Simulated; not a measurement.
Output of an unnamed-code run (abridged):

```
WARN the atoms were moved onto the symmetric positions of the space group found under crystal.symmetry.tolerance 1.0e-5 (fractional …
WARN dft: RAYON_NUM_THREADS=1 ignored (pool sized by the plan → 1); use --threads N
Pseudopotentials: kind: paw
Pseudopotential: Mg, paw, valence charge 10
Pseudopotential: Se, paw, valence charge 16
Crystal: 4 atoms, lattice volume = 106.154 Å³
Basis set: ecut = 420 eV, 2069 PW (Γ)
Bands: 32, of which v1, the nominal top of the filled ones, is band 26 counted from 1 (25 counted from 0)
Symmetry: 12 space group operations
Space group: P63mc (ITA 186), of the structure as read, at distance tolerance 4.7e-5 Å
k-points: 24 of 196 (time reversal used)
PAW frozen core: Mg, regenerated for the run's functional, and the local potential with it
PAW frozen core: Se, regenerated for the run's functional, and the local potential with it
Initial density: superposition of atomic densities (neutral atoms: chi_scale 0, normalization atom), corrected by the library's trained network
Initial wavefunctions: pseudopotential atomic-orbital guess
Eigensolver: davidson
Functional: x = slater, c = lda
SCF iter   1: F=—  HF=-14574.669027 eV  |F-HF|=—  |Δ(HF+E_count)|=         —  Δρ=5.27e-3  dr2=1.25e-2  ethr=1.77e-3  ⟨swp⟩=4.9  Hψ=2929  notcnv=0  defer=93
all-band conjugate gradients solve this SCF's bands
preconditioner: auto → Resta (q_TF=auto, 2.422 Å⁻¹)
SCF iter   2: F=—  HF=-14574.660973 eV  |F-HF|=—  |Δ(HF+E_count)|=   8.05e-3  Δρ=2.43e-3  dr2=3.57e-3  ethr=2.41e-5  ⟨swp⟩=2.0  Hψ=1632  notcnv=0  defer=96
SCF iter   3: F=—  HF=-14574.660094 eV  |F-HF|=—  |Δ(HF+E_count)|=   8.79e-4  Δρ=6.30e-4  dr2=3.77e-4  ethr=6.86e-6  ⟨swp⟩=2.0  Hψ=1395  notcnv=0  defer=96
SCF iter   4: F=—  HF=-14574.660072 eV  |F-HF|=—  |Δ(HF+E_count)|=   2.19e-5  Δρ=7.49e-5  dr2=6.14e-6  ethr=7.24e-7  ⟨swp⟩=2.0  Hψ=890  notcnv=0  defer=93
SCF iter   5: F=—  HF=-14574.660066 eV  |F-HF|=—  |Δ(HF+E_count)|=   6.29e-6  Δρ=3.80e-5  dr2=1.27e-6  ethr=1.18e-8  ⟨swp⟩=2.0  Hψ=1301  notcnv=0  defer=45
SCF iter   6: F=-14574.660067 eV  HF=-14574.660067 eV  |F-HF|=5.12e-8  |Δ(HF+E_count)|=   1.19e-6  Δρ=6.30e-6  dr2=7.11e-8  ethr=1.92e-10  ⟨swp⟩=8.4  Hψ=4234  notcnv=0
SCF 1 converged in 6 iterations: F = -14574.660067 eV  dr2 = 7.11e-8
SCF converged after 6 iterations
Free energy (F): -14574.660067 eV
Harris-Foulkes:  -14574.660067 eV  (|F-HF|=5.12e-8)
Internal energy: -14574.660067 eV  (E = F + TS)
E sigma→0 (E₀):  -14574.660067 eV
Fermi energy:    3.883699 eV
--- Per-component energies (eV) ---
  E_band       = -1565.888704
  E_kinetic    = 392.584824
  E_local      = -8871.991787  (includes V_loc(G=0)·N_el)
  E_nonlocal   = -987.578668
  E_hartree    = 3901.601326
  E_xc         = -265.904972
  E_vxc        = -273.355375  (∫ρ·V_xc dr)
  E_paw        = -4195.637332  (= ΣΔE_a)
  E_vpaw       = 371.243900  (= ΣTr[D̂ρ^β])
  E_aug_tail   = -0.001184  (compensation charges beyond the density's cutoff)
  E_ewald      = -4552.467956
  E_core_change = 4.735683  (= ΣΔE_core)
  E_smearing   = -0.000000  (= −TS)
  E_closure    = 0.000000  (closes the sum)
  Σ components = -14574.660067   (vs F -14574.660067, Δ=0.00e0)
--- Forces (eV/Å), atoms counted from 1 ---
  atom   1  Mg    -0.00000000     0.00000000    -0.00684273
  atom   2  Mg    -0.00000000    -0.00000000    -0.00684273
  atom   3  Se     0.00000000     0.00000000     0.00684146
  atom   4  Se    -0.00000000    -0.00000000     0.00684146
  max |Σ_I F_I| component: 2.53e-6 eV/Å
--- Stress (GPa, compression-positive) ---
       -2.191406       0.000000       0.000000
        0.000000      -2.191406       0.000000
        0.000000       0.000000      -2.198134
  P = ⅓ Tr σ = -2.1936 GPa (-21.936 kbar)
  The stress holds the Pulay correction. Without it, at fixed plane waves, as pw.x and ABINIT print it: P = -2.2088 GPa
--- Band table (eV; the first three rows and the last of 24) ---
  k-point 0: bands = ["-69.8735", "-69.8735", "-41.9101", "-41.9101", "-41.9100", "-41.9100", "-41.9095", "-41.9092", "-41.9055", "-41.9055", "-41.9054", "-41.9054", "-37.3021", "-37.3004", "-37.2994", "-37.2994", "-37.2991", "-37.2991", "-7.8302", [...]
  k-point 1: bands = ["-69.8735", "-69.8735", "-41.9101", "-41.9101", "-41.9100", "-41.9100", "-41.9094", "-41.9092", "-41.9054", "-41.9054", "-41.9054", "-41.9054", "-37.3019", "-37.3007", "-37.2994", "-37.2994", "-37.2992", "-37.2992", "-7.7559", [...]
  k-point 2: bands = ["-69.8735", "-69.8735", "-41.9100", "-41.9100", "-41.9100", "-41.9100", "-41.9093", "-41.9093", "-41.9054", "-41.9054", "-41.9054", "-41.9054", "-37.3013", "-37.3013", "-37.2993", "-37.2993", "-37.2993", "-37.2993", "-7.5656", [...]
  k-point 23: bands = ["-69.8735", "-69.8735", "-41.9099", "-41.9099", "-41.9098", "-41.9098", "-41.9093", "-41.9093", "-41.9054", "-41.9054", "-41.9054", "-41.9054", "-37.3014", "-37.3014", "-37.3002", "-37.3002", "-37.2999", "-37.2999", "-7.1640", [...]
```

The structure:

```
CELL_PARAMETERS angstrom
      4.23413     0.00000     0.00000
     -2.11707     3.66687     0.00000
      0.00000     0.00000     6.83717
ATOMIC_POSITIONS crystal
  Mg 0.66667 0.33333 0.49831
  Mg 0.33333 0.66667 0.99831
  Se 0.66667 0.33333 0.87669
  Se 0.33333 0.66667 0.37669
```

**Question.** What input produced this log?

**Answer.** Other spellings and defaults could give the same log, and not every line can be read from it. The input that was run (DFT, LDA (PW92), plane waves, default PAW files made with PBE):

Unnamed-code input:
```yaml
# MgSe
crystal:
  lattice:
    - [4.23413400, 0.00000000, 0.00000000]
    - [-2.11706700, 3.66686800, 0.00000000]
    - [0.00000000, 0.00000000, 6.83717000]
  atoms:
    - { symbol: Mg, position: [0.66666700, 0.33333300, 0.49831000] }
    - { symbol: Mg, position: [0.33333300, 0.66666700, 0.99831000] }
    - { symbol: Se, position: [0.66666700, 0.33333300, 0.87669000] }
    - { symbol: Se, position: [0.33333300, 0.66666700, 0.37669000] }
basis:
  ecutwfc: 420.0
kpoints:
  mp_grid:
    grid: [7, 7, 4]
hamiltonian:
  xc: lda
  pseudopotentials:
    kind: paw
scf:
  occupations:
    method: fixed
output:
  forces: true
  eigenvalues: true
  stress: true
```

The starting cell comes from a database of computed structures (which also holds hypothetical and non-ambient phases and stackings), without a prior relaxation at this level. Its lattice was rescaled by up to half a per cent. The unnamed code's pressure includes its estimate of the finite-basis (Pulay) stress.

The unnamed code is an electronic-structure program.
